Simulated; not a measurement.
Starting geometry of a relaxation of a model of amorphous In9Ga9Zn9O37Sr, as a machine-learned potential (CHGNet) left it. It is a model cell: composition and starting density were chosen by hand, and all elements were melted together.

```
Ga9In9SrZn9O37
1.0
    9.39173     0.00000     0.00000
    0.00000     9.39173     0.00000
    0.00000     0.00000     9.39173
In Ga Zn O Sr
9 9 9 37 1
Direct
  0.60133   0.11033   0.62765
  0.47055   0.40500   0.82906
  0.12278   0.70027   0.96041
  0.72058   0.11373   0.28916
  0.24838   0.00463   0.55388
  0.52152   0.81231   0.39514
  0.87334   0.82517   0.16607
  0.98070   0.22553   0.47474
  0.86213   0.83494   0.51688
  0.28260   0.62418   0.62658
  0.95765   0.54202   0.71335
  0.06481   0.57449   0.35628
  0.96099   0.96673   0.79257
  0.19108   0.86697   0.25187
  0.33044   0.34601   0.46482
  0.53313   0.46251   0.21317
  0.86139   0.42554   0.15259
  0.30475   0.01522   0.90360
  0.49640   0.80560   0.73950
  0.98977   0.11914   0.08384
  0.63363   0.03841   0.94650
  0.13950   0.27385   0.77675
  0.74979   0.67379   0.90860
  0.81640   0.28657   0.84311
  0.25423   0.41462   0.08835
  0.39311   0.11795   0.23134
  0.45127   0.74259   0.04249
  0.28260   0.31575   0.91132
  0.37215   0.33590   0.26674
  0.94848   0.10493   0.29286
  0.01962   0.97512   0.59782
  0.75607   0.20984   0.49730
  0.60481   0.81641   0.92345
  0.11143   0.07552   0.87496
  0.61148   0.23903   0.83688
  0.46043   0.59294   0.70762
  0.47835   0.32083   0.58889
  0.77454   0.51161   0.78844
  0.03735   0.77230   0.34244
  0.22479   0.51802   0.46785
  0.96464   0.33666   0.68568
  0.45963   0.52363   0.03954
  0.43606   0.06353   0.03938
  0.82224   0.61607   0.10174
  0.52092   0.05497   0.38824
  0.23001   0.03869   0.33454
  0.30469   0.81156   0.89536
  0.19478   0.22871   0.55663
  0.68535   0.33530   0.20017
  0.56247   0.58942   0.35715
  0.07779   0.89170   0.08714
  0.94390   0.31293   0.01347
  0.64405   0.86716   0.59764
  0.73959   0.86779   0.33351
  0.33348   0.79667   0.54375
  0.13334   0.56813   0.14723
  0.79404   0.06388   0.78592
  0.94213   0.77158   0.83646
  0.36998   0.79145   0.22407
  0.78893   0.02245   0.08433
  0.94812   0.41777   0.33414
  0.92391   0.62119   0.53660
  0.14790   0.57184   0.76661
  0.39934   0.02857   0.72226
  0.69378   0.46436   0.53259
```

Method: PBE, scalar-relativistic without spin-orbit coupling (plane waves to 420 eV, PAW). Sampling: the zone centre alone; Fermi-Dirac width 0.02 eV; no spin polarisation. The cell may change its shape at fixed volume.

Cut-offs for bonds: In-In 3.12 Å, In-Ga 2.90 Å, In-Zn 2.90 Å, In-O 2.72 Å, In-Sr 3.65 Å, Ga-Ga 2.68 Å, Ga-Zn 2.68 Å, Ga-O 2.18 Å, Ga-Sr 3.43 Å, Zn-Zn 2.68 Å, Zn-O 2.50 Å, Zn-Sr 3.43 Å, O-O 1.58 Å, O-Sr 3.13 Å, Sr-Sr 4.18 Å. Two cations that share two anions don't count as bonded, nor two that share one unless they lie closer than In-In 3.04 Å, In-Ga 2.82 Å, In-Zn 2.82 Å, In-Sr 3.55 Å, Ga-Ga 2.61 Å, Ga-Zn 2.61 Å, Ga-Sr 3.34 Å, Zn-Zn 2.61 Å, Zn-Sr 3.34 Å, Sr-Sr 4.07 Å.

**Question.** What does the relaxation do?

**Answer.** The energy falls by 5 meV/atom in 15 steps, and the largest force component goes from 0.24 to 0.018 eV/Å. Self-consistency was reached. Stress components of up to 2.3 GPa stay. Mean coordination at one set of cut-offs (metal atoms count anions alone where O, N, F or Cl are present): In 5.56 to 5.56, Ga 4.00 to 4.00, Zn 4.56 to 4.44, O 3.62 to 3.59, Sr 7.00 to 7.00.

**Question.** How do the atoms move (Å, apart from the cell's own change and a common shift)?

**Answer.** 
```json
[
 {"atom": "O44", "dx": "0.14", "dy": "-0.02", "dz": "-0.08"},
 {"atom": "Ga12", "dx": "0.12", "dy": "-0.02", "dz": "-0.09"},
 {"atom": "Zn25", "dx": "0.14", "dy": "0.01", "dz": "-0.03"},
 {"atom": "O55", "dx": "-0.10", "dy": "0.01", "dz": "-0.10"},
 {"atom": "Zn22", "dx": "-0.04", "dy": "0.10", "dz": "0.05"},
 {"atom": "O62", "dx": "-0.11", "dy": "0.01", "dz": "0.04"},
 {"atom": "Ga17", "dx": "0.10", "dy": "-0.03", "dz": "0.01"},
 {"atom": "O60", "dx": "-0.07", "dy": "-0.03", "dz": "0.06"},
 {"atom": "O34", "dx": "0.04", "dy": "0.02", "dz": "-0.09"},
 {"atom": "O30", "dx": "-0.01", "dy": "0.09", "dz": "-0.02"},
 {"atom": "Sr65", "dx": "0.04", "dy": "-0.01", "dz": "-0.09"},
 {"atom": "O58", "dx": "-0.03", "dy": "0.05", "dz": "0.07"},
 {"atom": "O63", "dx": "-0.09", "dy": "0.04", "dz": "0.01"},
 {"atom": "O56", "dx": "0.06", "dy": "-0.05", "dz": "-0.05"},
 {"atom": "O49", "dx": "0.06", "dy": "0.03", "dz": "0.06"},
 {"atom": "O42", "dx": "0.08", "dy": "-0.02", "dz": "-0.03"},
 {"atom": "O36", "dx": "-0.07", "dy": "0.04", "dz": "-0.03"},
 {"atom": "Zn27", "dx": "-0.07", "dy": "-0.02", "dz": "0.02"},
 {"atom": "O54", "dx": "0.03", "dy": "-0.04", "dz": "0.06"},
 {"atom": "O46", "dx": "-0.06", "dy": "0.05", "dz": "-0.02"},
 {"atom": "Zn19", "dx": "0.02", "dy": "-0.02", "dz": "0.07"},
 {"atom": "In3", "dx": "-0.07", "dy": "0.01", "dz": "0.01"},
 {"atom": "O64", "dx": "0.00", "dy": "-0.07", "dz": "-0.03"},
 {"atom": "In1", "dx": "0.00", "dy": "0.01", "dz": "0.07"},
 {"atom": "O57", "dx": "0.03", "dy": "0.01", "dz": "0.07"},
 {"atom": "O38", "dx": "-0.04", "dy": "-0.02", "dz": "0.05"},
 {"atom": "O45", "dx": "-0.02", "dy": "-0.03", "dz": "-0.06"},
 {"atom": "In8", "dx": "0.02", "dy": "-0.05", "dz": "0.03"},
 {"atom": "Ga10", "dx": "-0.06", "dy": "0.03", "dz": "0.00"},
 {"atom": "O32", "dx": "0.01", "dy": "-0.05", "dz": "0.03"},
 {"atom": "Zn20", "dx": "-0.05", "dy": "-0.04", "dz": "0.00"},
 {"atom": "O51", "dx": "-0.02", "dy": "0.05", "dz": "0.02"},
 {"atom": "Ga11", "dx": "-0.05", "dy": "-0.02", "dz": "-0.02"},
 {"atom": "O50", "dx": "0.04", "dy": "0.02", "dz": "-0.04"},
 {"atom": "O33", "dx": "-0.02", "dy": "-0.02", "dz": "0.05"},
 {"atom": "O52", "dx": "0.01", "dy": "-0.03", "dz": "-0.05"},
 {"atom": "O61", "dx": "0.05", "dy": "0.03", "dz": "0.02"},
 {"atom": "Zn21", "dx": "0.01", "dy": "-0.03", "dz": "0.04"},
 {"atom": "O53", "dx": "-0.04", "dy": "0.03", "dz": "0.02"},
 {"atom": "In7", "dx": "-0.01", "dy": "-0.04", "dz": "0.03"},
 {"atom": "Zn24", "dx": "-0.03", "dy": "-0.02", "dz": "0.03"},
 {"atom": "O31", "dx": "-0.02", "dy": "0.03", "dz": "-0.03"},
 {"atom": "O43", "dx": "-0.03", "dy": "-0.02", "dz": "-0.03"},
 {"atom": "In2", "dx": "0.02", "dy": "0.01", "dz": "-0.05"},
 {"atom": "Ga13", "dx": "0.03", "dy": "0.04", "dz": "-0.01"},
 {"atom": "In9", "dx": "-0.02", "dy": "0.01", "dz": "0.04"},
 {"atom": "In4", "dx": "0.01", "dy": "0.00", "dz": "0.05"},
 {"atom": "O39", "dx": "0.03", "dy": "-0.04", "dz": "-0.01"},
 {"atom": "Zn26", "dx": "0.01", "dy": "-0.03", "dz": "-0.03"},
 {"atom": "Ga16", "dx": "0.04", "dy": "0.00", "dz": "-0.01"},
 {"atom": "O47", "dx": "-0.03", "dy": "-0.01", "dz": "0.03"},
 {"atom": "Ga14", "dx": "0.00", "dy": "0.04", "dz": "-0.01"},
 {"atom": "O29", "dx": "0.04", "dy": "-0.01", "dz": "-0.01"},
 {"atom": "O28", "dx": "0.00", "dy": "0.02", "dz": "-0.03"},
 {"atom": "Ga15", "dx": "0.03", "dy": "-0.01", "dz": "-0.01"},
 {"atom": "Ga18", "dx": "0.00", "dy": "0.02", "dz": "-0.03"},
 {"atom": "O35", "dx": "-0.03", "dy": "-0.02", "dz": "0.00"},
 {"atom": "O37", "dx": "0.01", "dy": "0.01", "dz": "-0.02"},
 {"atom": "O59", "dx": "-0.01", "dy": "0.00", "dz": "0.02"},
 {"atom": "In5", "dx": "0.00", "dy": "0.02", "dz": "-0.01"},
 {"atom": "O40", "dx": "0.01", "dy": "-0.01", "dz": "0.02"},
 {"atom": "Zn23", "dx": "-0.02", "dy": "0.01", "dz": "0.01"},
 {"atom": "In6", "dx": "-0.02", "dy": "0.00", "dz": "0.00"},
 {"atom": "O41", "dx": "0.00", "dy": "-0.01", "dz": "-0.01"},
 {"atom": "O48", "dx": "0.01", "dy": "0.00", "dz": "0.01"}
]
```
